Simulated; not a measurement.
**Ga2O3: response to strain**

Take Ga$_{2}$O$_{3}$ in the corundum structure (space group R-3c, No. 167; a = 5.000 Å, c = 13.449 Å (hexagonal axes)) as the base. Axes: x lies along a and z along c of the hexagonal cell.

Strains are applied to the cell and any free atomic positions relax; under biaxial strain the out-of-plane vector relaxes too.

Computed with PBEsol (PAW; 420 eV plane waves; no spin-orbit coupling).

```json
[
 {"variant": "base", "band gap": "2.70 eV", "smallest direct gap": "2.95 eV", "electron mass": "0.22 mₑ (at Γ)", "width of the top valence band": "0.45 eV"},
 {"variant": "biaxial strain +0.75 %, plane normal [001], relaxed out of plane", "band gap": "2.58 eV", "smallest direct gap": "2.85 eV", "electron mass": "0.22 mₑ (at Γ)", "width of the top valence band": "0.47 eV"},
 {"variant": "biaxial strain +1.50 %, plane normal [001], relaxed out of plane", "band gap": "2.44 eV", "smallest direct gap": "2.66 eV", "electron mass": "0.21 mₑ (at Γ)", "width of the top valence band": "0.50 eV"},
 {"variant": "biaxial strain +2.25 %, plane normal [001], relaxed out of plane", "band gap": "2.29 eV", "smallest direct gap": "2.47 eV", "electron mass": "0.20 mₑ (at Γ)", "width of the top valence band": "0.52 eV"},
 {"variant": "biaxial strain +3.00 %, plane normal [001], relaxed out of plane", "band gap": "2.14 eV", "smallest direct gap": "2.28 eV", "electron mass": "0.20 mₑ (at Γ)", "width of the top valence band": "0.56 eV"}
]
```

Masses are band curvatures over ±0.01 Å⁻¹ around the edge. Gaps are Kohn–Sham eigenvalue differences; semilocal functionals usually give less than the measured gap. No phonon test of stability was made.
